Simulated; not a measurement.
A 144-atom cell of Mo on the Si site in 6H silicon carbide, charge +2, off equilibrium (a step of a relaxation). Method: PBE, PAW (plane waves to 420 eV). Γ-point k-points, no spin polarisation. The relaxation began from host sites, with small random moves. Other starts of this defect can end lower.

```
144
Lattice="9.285 0.000 0.000 0.000 10.721 0.000 0.000 0.000 15.186" Properties=species:S:1:pos:R:3 pbc="T T T"
Si     0.000    -0.005     7.606
Si     0.001     0.008    15.149
Mo     0.010     1.788     2.499
Si     0.007     1.779    12.649
Si     0.002     3.585     5.082
Si     0.001     3.577    10.135
Si     1.594     0.913     5.079
Si     1.550     0.896    10.127
Si     1.557     2.692     7.619
Si     1.556     2.682    15.172
Si     1.566     4.491     2.503
Si     1.549     4.465    12.643
C      0.040    -0.073     1.885
C      0.001     0.006     9.511
C      0.015     1.816     4.452
C      0.007     1.767    14.589
C      0.001     3.563     6.978
C      0.002     3.575    12.041
C      1.544     0.900     6.976
C      1.552     0.892    12.031
C      1.603     2.733     1.851
C      1.551     2.692     9.511
C      1.550     4.467     4.446
C      1.545     4.479    14.549
Si     0.006     5.363     7.599
Si    -0.005     5.357    15.177
Si     0.009     7.142     2.540
Si    -0.001     7.143    12.646
Si    -0.003     8.920     5.062
Si    -0.001     8.935    10.127
Si     1.547     6.253     5.064
Si     1.552     6.261    10.128
Si     1.545     8.041     7.598
Si     1.548     8.021    15.170
Si     1.561     9.815     2.541
Si     1.549     9.822    12.642
C     -0.015     5.322     1.883
C      0.000     5.359     9.506
C      0.000     7.130     4.437
C     -0.004     7.142    14.546
C     -0.001     8.937     6.965
C      0.004     8.930    12.029
C      1.546     6.255     6.961
C      1.548     6.257    12.021
C      1.547     8.011     1.886
C      1.550     8.044     9.495
C      1.545     9.804     4.405
C      1.565     9.812    14.540
Si     3.096     0.005     7.593
Si     3.105    -0.017    15.148
Si     3.168     1.755     2.529
Si     3.098     1.787    12.644
Si     3.107     3.597     5.090
Si     3.099     3.582    10.129
Si     4.629     0.873     5.076
Si     4.646     0.899    10.124
Si     4.650     2.695     7.604
Si     4.646     2.683    15.170
Si     4.645     4.485     2.542
Si     4.644     4.468    12.638
C      3.099    -0.019     1.905
C      3.089     0.009     9.498
C      3.084     1.796     4.452
C      3.115     1.770    14.541
C      3.103     3.581     6.972
C      3.096     3.573    12.020
C      4.647     0.900     6.969
C      4.644     0.889    12.019
C      4.629     2.694     1.896
C      4.644     2.689     9.504
C      4.649     4.464     4.433
C      4.641     4.464    14.543
Si     3.098     5.375     7.604
Si     3.097     5.360    15.165
Si     3.093     7.154     2.533
Si     3.097     7.149    12.636
Si     3.084     8.935     5.065
Si     3.094     8.941    10.115
Si     4.640     6.261     5.072
Si     4.644     6.261    10.122
Si     4.637     8.050     7.591
Si     4.644     8.030    15.179
Si     4.642     9.818     2.532
Si     4.645     9.819    12.640
C      3.096     5.372     1.893
C      3.100     5.373     9.505
C      3.090     7.142     4.431
C      3.099     7.144    14.540
C      3.090     8.939     6.952
C      3.097     8.937    12.020
C      4.644     6.263     6.963
C      4.644     6.258    12.014
C      4.637     8.030     1.894
C      4.645     8.052     9.494
C      4.641     9.820     4.429
C      4.653     9.809    14.536
Si     6.190     0.005     7.599
Si     6.185    -0.012    15.169
Si     6.151     1.771     2.572
Si     6.185     1.784    12.642
Si     6.198     3.586     5.067
Si     6.196     3.580    10.124
Si     7.709     0.861     5.088
Si     7.740     0.897    10.136
Si     7.735     2.688     7.609
Si     7.710     2.692    15.142
Si     7.745     4.512     2.548
Si     7.739     4.465    12.643
C      6.171    -0.021     1.911
C      6.195     0.010     9.505
C      6.184     1.807     4.421
C      6.178     1.780    14.546
C      6.191     3.577     6.962
C      6.189     3.577    12.027
C      7.745     0.889     6.970
C      7.739     0.896    12.039
C      7.632     2.683     1.882
C      7.736     2.685     9.514
C      7.724     4.444     4.446
C      7.734     4.456    14.551
Si     6.192     5.369     7.597
Si     6.185     5.360    15.172
Si     6.178     7.149     2.537
Si     6.194     7.147    12.645
Si     6.175     8.925     5.078
Si     6.194     8.936    10.127
Si     7.737     6.261     5.074
Si     7.741     6.257    10.124
Si     7.741     8.038     7.602
Si     7.738     8.026    15.181
Si     7.702     9.777     2.580
Si     7.742     9.828    12.655
C      6.177     5.364     1.889
C      6.190     5.372     9.504
C      6.192     7.136     4.434
C      6.194     7.144    14.547
C      6.195     8.940     6.960
C      6.195     8.939    12.024
C      7.734     6.253     6.971
C      7.742     6.257    12.029
C      7.741     8.015     1.894
C      7.741     8.043     9.506
C      7.760     9.821     4.418
C      7.733     9.823    14.554
```

Which atoms (counted from 1) feel the largest forces, and how much energy is released by the end of this relaxation?


```csv
atom,Fx,Fy,Fz,size (eV/Å)
Si10,0.49,0.09,-1.31,1.40
C21,0.73,-0.87,0.82,1.39
Si35,0.95,-1.00,-0.07,1.38
Si11,-0.14,0.83,1.05,1.34
Si2,0.20,-1.14,-0.36,1.21
```
Relaxation lowers the energy by 0.51 eV.
